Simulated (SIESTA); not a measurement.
**SIESTA run on HfO2 (I4mm, 3 atoms in the cell): self-consistent single point**

Method: GGA PBE, numerical atomic orbitals TZP, PseudoDojo PBE standard norm-conserving potentials (rewritten from UPF to PSML) (SIESTA).

This input was run:

```
# files in the folder: Hf.psml O.psml (PseudoDojo PBE standard)
SystemName  HfO2
SystemLabel hfo2

NumberOfAtoms                3
NumberOfSpecies              2
%block ChemicalSpeciesLabel
  1 72 Hf
  2 8 O
%endblock ChemicalSpeciesLabel
LatticeConstant              1.0 Ang
%block LatticeVectors
     0.000000000    2.532380000    2.532380000
     2.532380000    0.000000000    2.532380000
     2.532380000    2.532380000    0.000000000
%endblock LatticeVectors
AtomicCoordinatesFormat      Ang
%block AtomicCoordinatesAndAtomicSpecies
     0.000000000    0.000000000    0.049999311  1
     1.266190000    1.266190000    1.266190000  2
     3.798570000    3.798570000    3.798570000  2
%endblock AtomicCoordinatesAndAtomicSpecies

XC.functional                GGA
XC.authors                   PBE
PAO.BasisSize                TZP
PAO.EnergyShift              0.005 Ry
MeshCutoff                   350 Ry
%block kgrid.MonkhorstPack
    4   0   0  0.0
    0   4   0  0.0
    0   0   4  0.0
%endblock kgrid.MonkhorstPack
OccupationFunction           FD
ElectronicTemperature        232.09 K

MaxSCFIterations             150
SCF.Mixer.Method             Broyden
SCF.Mixer.Weight             0.1
SCF.Mixer.History            8
SCF.DM.Tolerance             1.0E-04
Diag.ParallelOverK           true
WriteForces                  true
Charge.Mulliken              end
```

Output (repeated stretches shortened):

```
reinit: Reading from file input.fdf

reinit: System Name: HfO2
reinit: System Label: hfo2

coor:   Atomic-coordinates input format  =     Cartesian coordinates
coor:                                          (in Angstroms)

siesta: Atomic coordinates (Bohr) and species
siesta:      0.00000   0.00000   0.09449  1        1
siesta:      2.39275   2.39275   2.39275  2        2
siesta:      7.17826   7.17826   7.17826  2        3

siesta: System type = bulk

initatomlists: Number of atoms, orbitals, and projectors:      3    59    58

siesta: ******************** Simulation parameters ****************************
redata: Spin configuration                          = none
redata: Time-Reversal Symmetry                      = T
redata: Number of Atomic Species                    =        2
redata: Mesh Cutoff                                 =   350.0000 Ry
redata: Net charge of the system                    =     0.0000 |e|
redata: Min. number of SCF Iter                     =        0
redata: Max. number of SCF Iter                     =      150
redata: SCF convergence failure will abort job
redata: SCF mix quantity                            = Hamiltonian
redata: Mix DM or H after convergence               =   F
redata: Recompute H after scf cycle                 =   F
redata: Mix DM in first SCF step                    =   T
redata: No kicks to SCF
redata: DM Mixing Weight for Kicks                  =     0.5000
redata: Require Harris convergence for SCF          =   F
redata: Harris energy tolerance for SCF             =     0.000100 eV
redata: Require DM convergence for SCF              =   T
redata: DM tolerance for SCF                        =     0.000100
redata: Require EDM convergence for SCF             =   F
redata: EDM tolerance for SCF                       =     0.001000 eV
redata: Require H convergence for SCF               =   T
redata: Hamiltonian tolerance for SCF               =     0.001000 eV
   [... lines left out ...]
diag: Parallel distribution                         =     1 x     1
diag: Used triangular part                          = Lower
diag: Absolute tolerance                            =  0.100E-15
diag: Orthogonalization factor                      =  0.100E-05
diag: Memory factor                                 =  1.0000

superc: Internal auxiliary supercell:     5 x     5 x     7  =     175
superc: Number of atoms, orbitals, and projectors:    525  10325  10150

                        Single-point calculation

superc: Internal auxiliary supercell:     5 x     5 x     7  =     175
superc: Number of atoms, orbitals, and projectors:    525  10325  10150

outcell: Unit cell vectors (Ang):
        0.000000    2.532380    2.532380
        2.532380    0.000000    2.532380
        2.532380    2.532380    0.000000

outcell: Cell vector modules (Ang)   :    3.581326    3.581326    3.581326
outcell: Cell angles (23,13,12) (deg):     60.0000     60.0000     60.0000
outcell: Cell volume (Ang**3)        :     32.4800
new_DM -- step:     1
Initializing Density Matrix...

Attempting to read DM from file... Failed...
DM filled with atomic data:

InitMesh: MESH = 36 x 36 x 36 = 46656
InitMesh: Mesh cutoff (required, used) =   350.000   418.900 Ry

stepf: Fermi-Dirac step function
        iscf     Eharris(eV)        E_KS(eV)     FreeEng(eV)     dDmax    Ef(eV) dHmax(eV)
   scf:    1    -2416.750111    -2433.176651    -2433.176651  1.627359 -2.688364 10.404299
   scf:    2    -2438.969201    -2436.218133    -2436.218133  0.090732 -3.313723  7.567716
   scf:    3    -2440.696080    -2439.974305    -2439.974305  0.318521 -5.162417  0.970580
   scf:    4    -2439.579764    -2439.883238    -2439.883238  0.106515 -4.953612  1.726163
   scf:    5    -2439.985622    -2440.020700    -2440.020700  0.129084 -3.582273  0.457549
   scf:    6    -2440.022733    -2440.021723    -2440.021723  0.002221 -3.562318  0.427323
   scf:    7    -2440.039664    -2440.031606    -2440.031606  0.010470 -3.504162  0.248208
   scf:    8    -2440.038617    -2440.036411    -2440.036411  0.013252 -3.424272  0.028004
   scf:    9    -2440.036502    -2440.036466    -2440.036466  0.001197 -3.416794  0.008211
   scf:   10    -2440.036472    -2440.036469    -2440.036469  0.000146 -3.416023  0.005405
   scf:   11    -2440.036473    -2440.036472    -2440.036472  0.000342 -3.413896  0.000505
   scf:   12    -2440.036472    -2440.036472    -2440.036472  0.000017 -3.413931  0.000418
SCF Convergence by DM+H criterion
max |DM_out - DM_in|         :     0.0000167519
max |H_out - H_in|      (eV) :     0.0004175367
SCF cycle converged after 12 iterations

Using DM_out to compute the final energy and forces

siesta: E_KS(eV) =            -2440.0365

siesta: E_KS - E_eggbox =     -2440.0365

siesta: Atomic forces (eV/Ang):
     1   -0.000062   -0.000062   -0.280186
     2    0.000192    0.000192    0.143719
     3   -0.000125   -0.000125    0.143405
   Tot    0.000005    0.000005    0.006938
   Max    0.280186
   Res    0.115338    sqrt( Sum f_i^2 / 3N )
   Max    0.280186    constrained

Stress tensor Voigt[x,y,z,yz,xz,xy] (kbar):      -59.93      -59.93      -60.03        0.01        0.01        0.01
(Free)E + p*V (eV/cell)    -2438.8209
Target enthalpy (eV/cell)    -2440.0365

siesta: Program's energy decomposition (eV):
siesta: Ebs     =      -550.862118
siesta: Eions   =      3209.190900
siesta: Ena     =       444.011035
siesta: Ekin    =      1001.721862
siesta: Enl     =       -68.207634
siesta: Eso     =         0.000000
siesta: Edftu   =         0.000000
siesta: DEna    =         7.679483
siesta: DUscf   =         2.225014
siesta: DUext   =         0.000000
siesta: Ex      =      -577.487865
siesta: Ec      =       -40.787467
siesta: Exc     =      -618.275333
siesta: Eharris =     -2440.036472
siesta: Etot    =     -2440.036472
siesta: FreeEng =     -2440.036472

siesta: Atomic forces (eV/Ang):
siesta:      1   -0.000062   -0.000062   -0.280186
siesta:      2    0.000192    0.000192    0.143719
siesta:      3   -0.000125   -0.000125    0.143405
siesta: ----------------------------------------
siesta:    Tot    0.000005    0.000005    0.006938

siesta: Stress tensor (static) (eV/Ang**3):
siesta:    -0.037405    0.000003    0.000004
siesta:     0.000003   -0.037405    0.000004
siesta:     0.000004    0.000004   -0.037467

siesta: Cell volume =         32.480045 Ang**3

siesta: Pressure (static):
siesta:                Solid            Molecule  Units
siesta:           0.00040762          0.00032933  Ry/Bohr**3
siesta:           0.03742560          0.03023767  eV/Ang**3
siesta:          59.96242950         48.44609298  kBar

mulliken: Atomic and Orbital Populations:

Species: Hf
Atom  Qatom  Qorb
               5s      6s      6s      6s      5py     5pz     5px     6py
               6pz     6px     5dxy    5dyz    5dz2    5dxz    5dx2-y2 5dxy
               5dyz    5dz2    5dxz    5dx2-y2 5dxy    5dyz    5dz2    5dxz
               5dx2-y2
   1 10.863   1.905   0.707  -0.705   0.605   1.942   1.942   1.942   0.192
              0.192   0.192   0.557   0.554   0.278   0.554   0.278  -0.193

             -0.192   0.092  -0.192   0.094   0.144   0.146  -0.158   0.146

             -0.159

Species: O
Atom  Qatom  Qorb
               2s      2s      2s      2py     2pz     2px     2py     2pz
               2px     2py     2pz     2px     3Pdxy   3Pdyz   3Pdz2   3Pdxz
               3Pdx2-y2
   2  6.568   1.490  -0.142   0.355   1.471   1.476   1.471  -0.447  -0.446
             -0.447   0.588   0.583   0.588   0.005   0.005   0.007   0.005

              0.007
   3  6.568   1.490  -0.142   0.355   1.471   1.476   1.471  -0.447  -0.446
             -0.447   0.588   0.583   0.588   0.005   0.005   0.007   0.005

              0.007

mulliken: Qtot =       24.000

Mulliken Atomic Populations:
Atom #   charge [q] valence [e]  Species
     1     1.136583   10.863417  Hf
     2    -0.568292    6.568292  O
     3    -0.568291    6.568291  O
 Total    -0.000000
```

The run converged in 12 iterations.

The starting cell has typed, rounded lattice constants, without a prior relaxation at this level. Its lattice was rescaled by up to half a per cent. One atom was moved a little off its site on purpose. Values carry the incompleteness of an atom-centred basis. With a pressure of about 6 GPa the cell is away from its equilibrium volume at this level.

Cost on one core of a shared machine: roughly 50 s.
